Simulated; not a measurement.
The reference is GeTe (space group R3m, No. 160; layered).

```xyz
2
Lattice="2.0935 1.2087 3.6868 -2.0935 1.2087 3.6868 0.0000 -2.4174 3.6868" Properties=species:S:1:pos:R:3 pbc="T T T"
Ge     0.0000     0.0000     2.5643
Te     0.0000     0.0000     8.4961
```

Cartesian axes are those of the cell as printed.

The values are results of Kohn–Sham DFT with the r2SCAN functional, run with PAW and 500 eV plane waves, no spin-orbit coupling, not measurements.

Strains are applied to the cell and any free atomic positions relax; under biaxial strain the out-of-plane vector relaxes too.

One change was made to it. Results:

```json
[
 {"quantity": "energy relative to the base (free energy F)", "base": "0 meV/atom", "after": "+7.8 meV/atom"},
 {"quantity": "volume per atom", "base": "27.99 Å³", "after": "28.59 Å³"},
 {"quantity": "pressure (mean of the normal stresses, compression positive)", "base": "0.00 GPa", "after": "-1.31 GPa"}
]
```

Question: What was done to the base?
A) biaxial strain +2.25 %, plane normal [001], relaxed out of plane
B) tensor shear ε_yz = −1.24 %
C) biaxial strain +0.61 %, plane normal [001], relaxed out of plane

Answer: A, biaxial strain +2.25 %, plane normal [001], relaxed out of plane. For comparison, the energy relative to the base in the other runs: tensor shear ε_yz = −1.24 % gives +1.5 meV/atom; biaxial strain +0.61 %, plane normal [001], relaxed out of plane gives +0.6 meV/atom.

No phonon test of stability was made. No dispersion term is included, though the crystal is made of layers, chains or molecules, so its spacings can come out too wide.
